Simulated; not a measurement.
Worked example: zone-centre phonon calculation of InSe (C2/m, 4 atoms in the cell).

Computed with LDA (PW92), default PAW files made with PBE (plane waves).

```yaml
crystal:
  lattice:
    - [5.85553, -2.06492, 0.00000]
    - [5.85553, 2.06492, 0.00000]
    - [-1.73185, 0.00000, 4.79521]
  atoms:
    - { symbol: In, position: [0.11180, 0.11180, 0.95316] }
    - { symbol: In, position: [0.88820, 0.88820, 0.04684] }
    - { symbol: Se, position: [0.33907, 0.33907, 0.33104] }
    - { symbol: Se, position: [0.66093, 0.66093, 0.66896] }
```

Reference input (self-consistent single point, DFT, LDA (PW92), plane waves, default PAW files made with PBE): basis.ecutwfc = 420 eV; kpoints.mp_grid.grid = 6 6 4; hamiltonian.xc = lda; hamiltonian.pseudopotentials = {kind: paw} (the program's default PAW files); scf.occupations.method = fixed. This run's input differs from it in these lines:

Input:
```diff
@@ -11,3 +11,3 @@
 basis:
-  ecutwfc: 420.0
+  ecutwfc: 295.0
 kpoints:
@@ -19,6 +19,6 @@
   occupations: { method: fixed }
-output:
-  forces: true
-  eigenvalues: true
-  stress: true
+phonons:
+  method: dfpt
+  dielectric: true
+  rigid_motions: translations
```

Log, with long lists cut:

```
SCF iter   1: F=—  HF=-21682.342435 eV  |F-HF|=—  |Δ(HF+E_count)|=         —  Δρ=7.90e-3  dr2=4.15e-2  ethr=1.77e-3  ⟨swp⟩=4.2  Hψ=8667  notcnv=0  defer=276
all-band conjugate gradients solve this SCF's bands
preconditioner: auto → Resta (q_TF=auto, 2.431 Å⁻¹)
SCF iter   2: F=—  HF=-21682.317640 eV  |F-HF|=—  |Δ(HF+E_count)|=   2.48e-2  Δρ=3.49e-3  dr2=7.13e-3  ethr=7.16e-5  ⟨swp⟩=2.0  Hψ=5624  notcnv=0  defer=304
   [... lines left out ...]
SCF iter   6: F=—  HF=-21682.314843 eV  |F-HF|=—  |Δ(HF+E_count)|=   8.50e-7  Δρ=1.21e-5  dr2=2.44e-7  ethr=5.46e-9  ⟨swp⟩=2.3  Hψ=3349  notcnv=0  defer=129
SCF iter   7: F=—  HF=-21682.314843 eV  |F-HF|=—  |Δ(HF+E_count)|=   6.22e-8  Δρ=2.35e-6  dr2=1.09e-8  ethr=4.21e-10  ⟨swp⟩=2.0  Hψ=3061  notcnv=0  defer=129
SCF iter   8: F=—  HF=-21682.314843 eV  |F-HF|=—  |Δ(HF+E_count)|=   1.61e-9  Δρ=6.29e-7  dr2=6.31e-10  ethr=1.88e-11  ⟨swp⟩=2.0  Hψ=3913  notcnv=0  defer=129
SCF iter   9: F=-21682.314843 eV  HF=-21682.314843 eV  |F-HF|=7.28e-12  |Δ(HF+E_count)|=  1.09e-10  Δρ=1.63e-7  dr2=4.52e-11  ethr=1.00e-12  ⟨swp⟩=11.6  Hψ=14911  notcnv=0
SCF 1 converged in 9 iterations: F = -21682.314843 eV  dr2 = 4.52e-11
DFPT response loops at Γ: preconditioner auto → Resta (q_TF=auto, 2.431 Å⁻¹)  ε∞=7.8 (no band partly filled) …
── the response to a field inside a basis, on 10×10×8 k-points: an SCF that follows is theirs, and a resumed run solves both again ──
Crystal: 4 atoms, lattice volume = 115.960 Å³
Bands: 30, of which v1, the nominal top of the filled ones, is band 29 counted from 1 (28 counted from 0)
k-points: 220 of 800
Initial density: handed on by an earlier stage of this run
Initial wavefunctions: pseudopotential atomic-orbital guess (no wavefunctions were taken with the density)
Eigensolver: Dense (220 Hₖ)
   [... lines left out ...]
WARN: field response: ε∞ stands inside a basis, on 10×10×8 points …
Free energy (F): -21682.314843 eV
Fermi energy:    6.643048 eV
   [... lines left out ...]
         61.34      1             0.0000
         69.16      1             0.0000
        126.93      1             0.0000
   [... 6 lines left out ...]
  optical modes at Γ + LO–TO along q̂ = [0.0000, 0.0000, 1.0000]:
      ω (cm⁻¹)  modes    IR ((D/Å)²/amu)
         61.34      1             0.0000
         69.16      1             0.0000
        126.93      1             0.0000
   [... 6 lines left out ...]
```

The run's two self-consistent cycles took 15 iterations in all.

Summary of the result:
- Free energy E − TS (on the zero of these files): -21682.3148 eV
- Top of the valence band (on the code's own zero): 6.64 eV
- Gap on the k-point mesh: 0.99 eV
- Zone-centre frequencies (cm⁻¹; negative means imaginary): 0, 0, 0, 61, 69, 127, 131, 145, 152, 155, 166, 204
- ε∞, with the field response solved on 10×10×8 k-points (xx, yy, zz): 14.4, 9.59, 8.03
- Born charges from the same field response (mean of the diagonal, e): In 2.48, In 2.48, Se -2.48, Se -2.48

The starting cell comes from a database of computed structures (which also holds hypothetical and non-ambient phases and stackings), without a prior relaxation at this level: forces of up to 0.2 eV/Å remain on the atoms, so the frequencies aren't those of the relaxed crystal. Its lattice was rescaled by up to half a per cent. The cutoff lies below the one recommended for these files. The frequencies listed for the zone centre hold no LO-TO term.

Cost on one core of a shared machine: roughly 7 min.
